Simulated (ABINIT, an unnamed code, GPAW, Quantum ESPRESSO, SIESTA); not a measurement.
One structure in several programs: Cu3Au (Pm-3m, 4 atoms in the cell)

Self-consistent single point.

```xyz
4
Lattice="3.8071 0.0000 0.0000 0.0000 3.8071 0.0000 0.0000 0.0000 3.8071" Properties=species:S:1:pos:R:3 pbc="T T T"
Cu     0.0000     1.9036     1.9036
Cu     1.9036     0.0000     1.9036
Cu     1.9036     1.9036     0.0000
Au     0.0000     0.0000     0.0000
```

All programs got the same cell, k-point mesh and kind of occupations (in the unnamed code's words: kpoints.mp_grid.grid = 9 9 9; scf.occupations.method = gaussian; scf.occupations.width = 0.272 eV); potentials, basis and cutoffs are each program's usual ones.

```json
[
 {"code": "GPAW", "model": "PBE, GPAW PAW datasets PBE (gpaw-data 1.0.1)", "pressure (GPa)": "-1.81", "k-points": "35", "cutoff": "800 eV"},
 {"code": "SIESTA", "model": "GGA PBE, numerical atomic orbitals DZP, PseudoDojo PBE standard norm-conserving potentials (rewritten from UPF to PSML)", "pressure (GPa)": "-2.50", "k-points": "365", "cutoff": "grid 300 Ry"},
 {"code": "ABINIT", "model": "PBE, PAW (JTH v2.0 PBE PAW)", "pressure (GPa)": "-3.07", "k-points": "35", "cutoff": "816 eV"},
 {"code": "Quantum ESPRESSO", "model": "PBE, PSlibrary PAW (PBE) pseudopotentials", "pressure (GPa)": "-3.50", "k-points": "35", "cutoff": "50 Ry"},
 {"code": "unnamed code", "model": "PBE, default PAW files", "pressure (GPa)": "-2.87", "k-points": "35", "cutoff": "default"}
]
```

The spread over the programs that give each value: pressure within 1.69 GPa.

The starting cell comes from a database of computed structures (which also holds hypothetical and non-ambient phases and stackings), without a prior relaxation at this level. Its lattice was rescaled by a random factor within 2.5 % of one. On the unnamed code's run: Spin-orbit coupling is off. Spin polarisation is off.

Problem. Why do the programs differ, and what cannot be compared?

Solution. Differences of this kind can come from the potentials, where these differ, and from what each basis and cutoff leave unconverged. The valence holds different numbers of electrons (GPAW 44, SIESTA 76, ABINIT 68, Quantum ESPRESSO 44, the unnamed code 76). The zero of total energies and Fermi levels follows the potentials and each program's conventions, so they are not compared here. SIESTA uses small atom-centred bases, whose incompleteness enters pressures, forces and empty levels differently from a plane-wave cutoff. The unnamed code's pressure is given at a fixed set of plane waves, as the other plane-wave codes print theirs; with its correction for the finite basis it is -2.78 GPa. The programs reduce the same mesh by symmetry to different extents, which changes the work and not the result. In the pressure, GPAW (by 1.16) lies more than 1 GPa from the median of the plane-wave programs.

Left out of this page: Elk and FLEUR (not drawn, or without a comparable value).

Keys are those of the unnamed code.
